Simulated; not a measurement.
Electronic density of states of amorphous carbon (C$_{129}$), density 1.91 g/cm³, on a 2×2×2 Γ-centred mesh with a Gaussian width of 0.1 eV; energies count from the Fermi level. Cell and mesh are small, so fine structure isn't converged. All values below come from PBE, scalar-relativistic without spin-orbit coupling (plane waves to 420 eV, PAW). Sampling: a 2×2×2 Γ-centred mesh; Fermi-Dirac width 0.05 eV; no spin polarisation. The levels at the Fermi energy are partly filled. A closed spacing in one fast-quenched cell at PBE doesn't show the material to be a metal.

Preparation: random packing, an ab initio melt and quench, and a relaxation. The hot cell started wider than the set density and was brought back towards it in steps. It is a model cell: composition and starting density were chosen by hand, and all elements were melted together. No dispersion term was used. Its density started from a set value of 1.91 and ended at 1.91 g/cm³. The quench (nominally 2800 K/ps over its main leg) was far faster than any real one, so the model tends to hold more defects than a real film. One small periodic cell is one sample of the glass; other quenches scatter about these values. The volume was held where the preparation left it and the shape relaxed, at a PBE pressure of 0.1 GPa. On a 2×2×2 Γ-centred mesh force components of up to 0.18 eV/Å stay, since the relaxation ran on one k-point at (1/4, 1/4, 1/4).

(E - EF (eV), states/(eV atom)): (-12.00, 0.15); (-11.90, 0.16); (-11.80, 0.17); (-11.70, 0.14); (-11.60, 0.13); (-11.50, 0.14); (-11.40, 0.14); (-11.30, 0.16); (-11.20, 0.16); (-11.10, 0.18); (-11.00, 0.20); (-10.90, 0.18); (-10.80, 0.16); (-10.70, 0.17); (-10.60, 0.19); (-10.50, 0.20); (-10.40, 0.19); (-10.30, 0.18); (-10.20, 0.18); (-10.10, 0.20); (-10.00, 0.20); (-9.90, 0.21); (-9.80, 0.20); (-9.70, 0.18); (-9.60, 0.18); (-9.50, 0.22); (-9.40, 0.23); (-9.30, 0.22); (-9.20, 0.22); (-9.10, 0.21); (-9.00, 0.21); (-8.90, 0.21); (-8.80, 0.20); (-8.70, 0.22); (-8.60, 0.22); (-8.50, 0.22); (-8.40, 0.24); (-8.30, 0.22); (-8.20, 0.21); (-8.10, 0.23); (-8.00, 0.27); (-7.90, 0.27); (-7.80, 0.21); (-7.70, 0.20); (-7.60, 0.23); (-7.50, 0.28); (-7.40, 0.30); (-7.30, 0.30); (-7.20, 0.31); (-7.10, 0.30); (-7.00, 0.32); (-6.90, 0.33); (-6.80, 0.33); (-6.70, 0.35); (-6.60, 0.36); (-6.50, 0.34); (-6.40, 0.31); (-6.30, 0.30); (-6.20, 0.33); (-6.10, 0.37); (-6.00, 0.36); (-5.90, 0.33); (-5.80, 0.31); (-5.70, 0.30); (-5.60, 0.30); (-5.50, 0.30); (-5.40, 0.28); (-5.30, 0.30); (-5.20, 0.35); (-5.10, 0.35); (-5.00, 0.34); (-4.90, 0.39); (-4.80, 0.37); (-4.70, 0.33); (-4.60, 0.34); (-4.50, 0.34); (-4.40, 0.32); (-4.30, 0.31); (-4.20, 0.31); (-4.10, 0.30); (-4.00, 0.28); (-3.90, 0.26); (-3.80, 0.25); (-3.70, 0.26); (-3.60, 0.26); (-3.50, 0.23); (-3.40, 0.24); (-3.30, 0.27); (-3.20, 0.28); (-3.10, 0.26); (-3.00, 0.25); (-2.90, 0.22); (-2.80, 0.20); (-2.70, 0.23); (-2.60, 0.23); (-2.50, 0.23); (-2.40, 0.23); (-2.30, 0.21); (-2.20, 0.22); (-2.10, 0.22); (-2.00, 0.20); (-1.90, 0.19); (-1.80, 0.18); (-1.70, 0.17); (-1.60, 0.18); (-1.50, 0.19); (-1.40, 0.15); (-1.30, 0.17); (-1.20, 0.20); (-1.10, 0.18); (-1.00, 0.17); (-0.90, 0.17); (-0.80, 0.15); (-0.70, 0.16); (-0.60, 0.15); (-0.50, 0.15); (-0.40, 0.17); (-0.30, 0.17); (-0.20, 0.15); (-0.10, 0.12); (0.00, 0.11); (0.10, 0.12); (0.20, 0.12); (0.30, 0.13); (0.40, 0.15); (0.50, 0.15); (0.60, 0.15); (0.70, 0.16); (0.80, 0.15); (0.90, 0.12); (1.00, 0.14); (1.10, 0.16); (1.20, 0.16); (1.30, 0.14); (1.40, 0.11); (1.50, 0.12); (1.60, 0.15); (1.70, 0.13); (1.80, 0.14); (1.90, 0.13); (2.00, 0.15); (2.10, 0.19); (2.20, 0.18); (2.30, 0.17); (2.40, 0.17); (2.50, 0.17); (2.60, 0.18); (2.70, 0.16); (2.80, 0.16); (2.90, 0.15); (3.00, 0.16); (3.10, 0.14); (3.20, 0.14); (3.30, 0.14); (3.40, 0.17); (3.50, 0.21); (3.60, 0.22); (3.70, 0.19); (3.80, 0.18); (3.90, 0.18)
